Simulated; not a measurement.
## Response to strain in ZnS

Consider ZnS in the wurtzite structure (space group P6_3mc, No. 186).

```
ZnS
1.0
    3.84528     0.00000     0.00000
   -1.92264     3.33011     0.00000
    0.00000     0.00000     6.30521
Zn S
2 2
Direct
  0.33333   0.66667   0.00023
  0.66667   0.33333   0.50023
  0.33333   0.66667   0.37477
  0.66667   0.33333   0.87477
```

Cartesian axes are those of the cell as printed.

Strains are applied to the cell and any free atomic positions relax.

Calculations: PBE, PAW, 420 eV (no spin-orbit coupling).

Notes on the quantities. energy relative to the base: free energy F.

```json
[
 {"variant": "base", "energy relative to the base": "0 meV/atom", "shortest interatomic distance": "2.357 Å", "band gap": "2.08 eV"},
 {"variant": "tensor shear ε_xz = +0.67 %", "energy relative to the base": "+0.3 meV/atom", "shortest interatomic distance": "2.354 Å", "band gap": "2.07 eV"},
 {"variant": "tensor shear ε_xz = +1.67 %", "energy relative to the base": "+1.9 meV/atom", "shortest interatomic distance": "2.351 Å", "band gap": "2.03 eV"},
 {"variant": "tensor shear ε_xz = +2.00 %", "energy relative to the base": "+2.8 meV/atom", "shortest interatomic distance": "2.350 Å", "band gap": "2.02 eV"},
 {"variant": "tensor shear ε_xz = +1.33 %", "energy relative to the base": "+1.2 meV/atom", "shortest interatomic distance": "2.352 Å", "band gap": "2.05 eV"},
 {"variant": "tensor shear ε_xz = +0.33 %", "energy relative to the base": "+0.1 meV/atom", "shortest interatomic distance": "2.356 Å", "band gap": "2.08 eV"},
 {"variant": "tensor shear ε_xz = +1.00 %", "energy relative to the base": "+0.7 meV/atom", "shortest interatomic distance": "2.353 Å", "band gap": "2.06 eV"}
]
```

Whether these cells are dynamically stable was not tested.
